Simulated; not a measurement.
Structure of molten Si14Al12O46 (periodic cell): The frame is taken from the liquid, at a set temperature of 3400 K (mean kinetic temperature of the stretch 3352 K), run with the CHGNet potential and a short-range wall. O atoms were pushed apart under 1.9 Å during the dynamics, to hinder bonds among them. The volume is set by the preparation, not predicted. It is a model cell: composition and starting density were chosen by hand, and all elements were melted together. The stretch lasted under a few ps.

```xyz
72
Lattice="9.8005 0.0000 0.0000 0.0000 9.8005 0.0000 0.0000 0.0000 9.8005" Properties=species:S:1:pos:R:3 pbc="T T T"
Si     4.0789     2.6221     3.7799
Si     6.0200     2.9130     9.5836
Si     9.7397     2.3246     4.2960
Si     8.0621     2.2220     7.1258
Si     9.5439     6.6378     9.1645
Si     4.8408     9.1514     8.7598
Si     2.7893     6.8665     9.4026
Si     0.7118     7.1212     1.8932
Si     2.4284     5.1925     5.8960
Si     2.0432     2.1517     1.5029
Si     4.9104     6.2602     3.1152
Si     2.2043     5.4394     3.5767
Si     6.9125     5.8789     5.8833
Si     7.5243     0.0722     4.9695
Al     8.9859     4.8187     7.4091
Al     8.0530     1.6712     1.5493
Al     5.4064     0.7041     1.7469
Al     1.4696     3.4427     8.3664
Al     2.7426     8.6213     2.6807
Al     4.4087     9.4078     4.3161
Al     0.6611     1.1054     6.8545
Al     7.6941     8.3524     7.2376
Al     3.6260     1.7986     7.2193
Al     5.8011     4.0376     1.7726
Al     4.4976     5.3419     8.1436
Al     0.7198     8.6941     5.0190
O      4.3532     7.7680     3.1246
O      4.5322     0.0168     7.4542
O      0.9004     9.3501     6.6394
O      4.6277     1.0115     3.3630
O      7.0008     0.0317     1.6454
O      3.5520     6.1098     6.6098
O      3.1849     5.3958     9.3922
O      4.5621     0.5815     0.1957
O      1.7329     6.5912     5.0715
O      3.8389     5.1752     3.3742
O      4.3646     2.1042     5.2003
O      8.6013     8.6982     5.5351
O      6.2190     9.4181     4.4029
O      8.2309     1.4026     3.9204
O      5.5274     3.4411     3.7089
O      1.4679     3.1128     0.4355
O      0.3299     2.4940     2.6808
O      9.2701     7.3404     7.7953
O      5.6023     4.5361     9.4335
O      2.0563     1.4624     7.5379
O      9.0688     2.9873     5.7991
O      6.0034     5.9586     1.9561
O      9.3019     7.4112     0.8374
O      2.5137     4.1216     4.5641
O      4.4077     7.6969     9.2330
O      2.1754     0.5441     1.4572
O      2.8234     3.0505     2.5541
O      2.4403     7.4132     1.3494
O      0.0460     5.1320     9.3086
O      5.2189     2.6166     1.1335
O      6.2671     1.6976     8.6345
O      6.6552     8.6974     8.5364
O      5.8635     6.5772     4.6742
O      8.5835     5.9947     5.8668
O      3.6276     3.4938     8.0096
O      1.4664     7.6218     9.0718
O      7.4866     0.9512     6.4591
O      7.7657     3.7489     7.6420
O      1.0251     1.3988     5.1017
O      1.0134     7.9606     3.2926
O      1.0563     4.5121     6.9839
O      6.1933     6.5537     7.2202
O      1.0253     5.6254     2.4027
O      7.6601     3.2296     1.1280
O      9.2244     1.4481     8.1406
O      2.5745     9.2725     4.3754
```

Computed with PBE, scalar-relativistic without spin-orbit coupling (plane waves to 420 eV, PAW). Sampling: the zone centre alone; Fermi-Dirac width 0.1 eV; no spin polarisation.

What static pressure (without the ions' kinetic part) does the frame have on this sampling and cutoff?

-0.96 GPa

Give the DFT forces beside those of the CHGNet potential, and the mean absolute difference of the components.


```tsv
atom	Fx	Fy	Fz	Fx CHGNet	Fy CHGNet	Fz CHGNet
Si1	1.06	0.78	-1.96	0.70	1.21	-2.67
Si2	1.29	0.94	-3.34	1.45	1.39	-2.97
Si3	-1.36	-3.08	0.43	-1.43	-2.56	0.47
Si4	1.97	1.01	2.47	2.81	1.14	2.56
Si5	4.00	5.51	1.62	3.24	5.46	1.57
Si6	5.09	1.34	4.52	5.48	0.99	4.16
Si7	1.42	5.75	2.74	1.12	5.53	2.64
Si8	1.76	1.41	-0.34	2.15	1.45	-0.16
Si9	-2.28	1.58	3.08	-2.42	1.72	1.96
Si10	-2.18	-2.59	1.72	-2.88	-2.50	2.11
Si11	6.81	2.85	1.49	6.52	2.55	2.19
Si12	-1.40	0.59	-0.41	-0.94	0.92	0.34
Si13	-1.73	3.33	-1.83	-2.18	2.04	-1.73
Si14	4.44	4.90	0.41	4.57	4.43	0.74
Al15	3.45	2.92	-2.49	3.31	2.57	-2.28
Al16	0.39	-3.36	2.88	0.97	-3.64	3.02
Al17	-0.57	0.61	-1.83	-0.74	0.40	-1.31
Al18	3.66	-1.39	2.74	3.15	-1.13	2.46
Al19	-2.09	1.38	-1.28	-1.76	0.71	-1.27
Al20	0.39	-0.53	2.52	0.46	-0.78	1.91
Al21	-2.56	0.56	-1.03	-3.24	0.82	-1.05
Al22	1.61	-1.21	1.58	1.51	-1.69	1.26
Al23	4.45	0.00	-1.59	4.62	0.00	-1.61
Al24	2.58	4.63	4.12	2.54	4.25	3.95
Al25	0.14	-1.41	-0.20	0.51	-1.14	-0.61
Al26	2.50	0.44	1.45	2.22	-0.01	0.94
O27	-1.43	3.23	0.03	-1.73	3.49	0.02
O28	-2.97	3.70	-5.30	-3.12	3.55	-4.93
O29	0.01	-6.12	-1.54	0.22	-5.72	-1.61
O30	-0.63	-0.17	-5.33	-0.94	0.42	-5.37
O31	1.93	3.48	-0.05	1.57	3.34	0.04
O32	0.92	-2.55	1.74	0.84	-2.94	2.11
O33	0.03	-1.39	-0.23	0.10	-1.01	-0.34
O34	-0.01	-4.12	-0.67	-0.33	-3.50	-0.60
O35	0.93	-4.46	-2.02	0.58	-4.37	-2.32
O36	-2.07	2.03	-2.14	-2.15	1.71	-2.31
O37	-2.74	-1.19	7.81	-2.94	-1.46	7.99
O38	-2.01	0.24	-1.19	-1.78	0.49	-1.19
O39	-3.66	-2.17	0.07	-3.43	-2.11	-0.02
O40	0.23	-1.79	0.45	-0.05	-1.60	0.37
O41	-0.06	1.37	-3.91	-0.05	1.41	-4.22
O42	-0.41	0.60	-4.32	-0.34	0.68	-4.70
O43	-0.91	-0.21	0.40	-0.76	-0.27	0.34
O44	-3.85	0.25	-0.72	-3.66	0.35	-0.64
O45	1.32	-1.50	0.05	1.41	-1.82	0.11
O46	1.15	3.83	3.54	1.40	3.81	3.61
O47	-0.37	-0.02	-0.74	-0.02	-0.26	-1.11
O48	-1.38	-2.51	0.59	-1.19	-2.40	0.26
O49	0.06	-0.92	0.99	0.08	-1.08	0.94
O50	-3.22	0.24	4.12	-3.12	0.37	4.67
O51	-3.76	-3.10	0.15	-3.87	-3.01	0.27
O52	0.10	-0.21	1.33	0.51	-0.44	1.22
O53	3.56	-0.69	2.18	4.24	-0.94	2.53
O54	-1.11	-0.40	1.07	-1.24	-0.05	1.47
O55	-1.26	-2.85	-2.08	-0.98	-2.84	-2.13
O56	-1.75	-2.41	1.14	-1.88	-2.40	1.38
O57	1.67	1.70	-1.19	1.61	2.14	-0.93
O58	-1.56	0.86	-0.02	-1.85	1.30	0.22
O59	1.19	-2.64	-0.09	0.88	-2.10	-0.51
O60	-2.91	-2.43	0.57	-2.07	-2.13	0.81
O61	-0.60	-0.77	-1.88	-0.95	-1.17	-1.69
O62	-1.86	-1.59	-1.75	-0.92	-1.53	-1.94
O63	-2.19	-3.41	-3.35	-2.57	-3.27	-3.42
O64	-2.51	-1.00	0.87	-2.63	-1.54	1.04
O65	-1.13	1.14	-1.78	-1.07	1.03	-1.34
O66	-2.42	1.19	-1.87	-2.55	1.39	-1.92
O67	1.05	0.52	-0.35	1.54	0.59	-0.50
O68	1.27	-2.13	-0.62	1.15	-1.57	-0.22
O69	0.87	-2.36	1.62	0.89	-2.55	1.33
O70	-2.66	1.47	-1.30	-3.20	1.56	-1.61
O71	-0.41	2.61	-1.39	-0.08	2.51	-1.45
O72	2.70	-0.29	-0.36	2.70	-0.16	-0.35
```
(forces in eV/Å)
Mean absolute difference 0.263 eV/Å against an r.m.s. DFT component of 2.33 eV/Å.
